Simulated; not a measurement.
Input for SiC/AlN (001) superlattice on AlN, mixed-cation interfaces in a 2x1 pattern (AlN held in this type, which need not be the stable form):

Input:
```yaml
crystal:
  lattice:
    - [6.226933435, 0.0, 0.0]
    - [0.0, 3.113466668, 0.0]
    - [0.0, 0.0, 26.281487867]
  atoms:
    - { symbol: Al, position: [0.0, 0.0, 0.998538665] }
    - { symbol: Si, position: [0.5, 0.0, 0.002515085] }
    - { symbol: C, position: [0.25778073, 0.0, 0.041590585] }
    - { symbol: C, position: [0.74221927, 0.0, 0.041590585] }
    - { symbol: Si, position: [0.253076439, 0.5, 0.082900437] }
    - { symbol: Si, position: [0.746923561, 0.5, 0.082900437] }
    - { symbol: C, position: [0.0, 0.5, 0.12359561] }
    - { symbol: C, position: [0.5, 0.5, 0.125373652] }
    - { symbol: Si, position: [0.0, 0.0, 0.165568873] }
    - { symbol: Si, position: [0.5, 0.0, 0.166506854] }
    - { symbol: C, position: [0.248620973, 0.0, 0.207498868] }
    - { symbol: C, position: [0.751379027, 0.0, 0.207498868] }
    - { symbol: Si, position: [0.249064176, 0.5, 0.249055023] }
    - { symbol: Si, position: [0.750935824, 0.5, 0.249055023] }
    - { symbol: C, position: [0.0, 0.5, 0.290972043] }
    - { symbol: C, position: [0.5, 0.5, 0.29006049] }
    - { symbol: Si, position: [0.0, 0.0, 0.332566783] }
    - { symbol: Si, position: [0.5, 0.0, 0.331589954] }
    - { symbol: C, position: [0.253215144, 0.0, 0.373513067] }
    - { symbol: C, position: [0.746784856, 0.0, 0.373513067] }
    - { symbol: Si, position: [0.246442558, 0.5, 0.415189799] }
    - { symbol: Si, position: [0.753557442, 0.5, 0.415189799] }
    - { symbol: C, position: [0.0, 0.5, 0.45460279] }
    - { symbol: C, position: [0.5, 0.5, 0.458626374] }
    - { symbol: Al, position: [0.0, 0.0, 0.497009528] }
    - { symbol: Si, position: [0.5, 0.0, 0.498647737] }
    - { symbol: N, position: [0.264402088, 0.0, 0.539924843] }
    - { symbol: N, position: [0.735597912, 0.0, 0.539924843] }
    - { symbol: Al, position: [0.255010185, 0.5, 0.581535042] }
    - { symbol: Al, position: [0.744989815, 0.5, 0.581535042] }
    - { symbol: N, position: [0.0, 0.5, 0.621853207] }
    - { symbol: N, position: [0.5, 0.5, 0.624675341] }
    - { symbol: Al, position: [0.0, 0.0, 0.664512493] }
    - { symbol: Al, position: [0.5, 0.0, 0.666009064] }
    - { symbol: N, position: [0.247820004, 0.0, 0.707046373] }
    - { symbol: N, position: [0.752179996, 0.0, 0.707046373] }
    - { symbol: Al, position: [0.24849937, 0.5, 0.749013683] }
    - { symbol: Al, position: [0.75150063, 0.5, 0.749013683] }
    - { symbol: N, position: [0.0, 0.5, 0.791444132] }
    - { symbol: N, position: [0.5, 0.5, 0.790205943] }
    - { symbol: Al, position: [0.0, 0.0, 0.833441402] }
    - { symbol: Al, position: [0.5, 0.0, 0.832127967] }
    - { symbol: N, position: [0.253748528, 0.0, 0.874599549] }
    - { symbol: N, position: [0.746251472, 0.0, 0.874599549] }
    - { symbol: Al, position: [0.248524834, 0.5, 0.916444411] }
    - { symbol: Al, position: [0.751475166, 0.5, 0.916444411] }
    - { symbol: N, position: [0.0, 0.5, 0.955652614] }
    - { symbol: N, position: [0.5, 0.5, 0.960736437] }
basis:
  ecutwfc: 500
  ecutrho_ratio: 4
  xc_grid: 4
kpoints:
  mp_grid: { grid: [4, 8, 1] }
hamiltonian:
  xc: r2scan
  dispersion: none
  pseudopotentials: { kind: paw }
scf:
  n_extra_bands: 16
  occupations: { method: fermi_dirac, width: 0.01 }
  convergence: { dr2_threshold: 0.000000001 }
output:
  eigenstates:
    kpoints:
      - [0, 0, 0]
      - [0, 0, 0.5]
      - [0.5, 0.5, 0]
    e_range: [-4, 6]
    localisation: true
  eigenvalues: true
```

Level of theory: r2SCAN (plane waves to 500 eV, PAW). No spin–orbit coupling. Its k-point mesh 4×8×1, Fermi–Dirac width 0.01 eV.

### Question
What does the end of the output print (band table and long remarks left out, numbers rounded to eight decimals)?

### Answer
```
SCF converged after 10 iterations
Free energy (F): -21835.405746 eV
Harris-Foulkes:  -21835.405746 eV  (|F-HF|=2.36e-10)
Internal energy: -21835.405746 eV  (E = F + TS)
E sigma→0 (E₀):  -21835.405746 eV
Fermi energy:    9.904805 eV
--- Per-component energies (eV) ---
  E_band       = 402.188083
  E_kinetic    = 3532.488432
  E_local      = -3992.539577  (includes V_loc(G=0)·N_el)
  E_nonlocal   = 1250.002030
  E_hartree    = 1349.440843
  E_xc         = -2393.422647
  E_vxc        = -2841.218536  (∫ρ·V_xc dr)
  E_paw        = -14670.095027  (= ΣΔE_a)
  E_vpaw       = -388.680415  (= ΣTr[D̂ρ^β])
  E_aug_tail   = 0.000334  (compensation charges beyond the density's cutoff)
  E_vtau       = 143.254573  (kinetic-family band-sum trace: ∫τ·v_τ [+ j·A + Jᵃ·Aᵃ] dr)
  E_ewald      = -6908.989582
  E_core_change = -2.290552  (= ΣΔE_core)
  E_smearing   = 0.000000  (= −TS)
  E_closure    = 0.000000  (closes the sum)
  Σ components = -21835.405746   (vs F -21835.405746, Δ=0.00e0)
```

Cost: roughly 3.0 core-minutes.
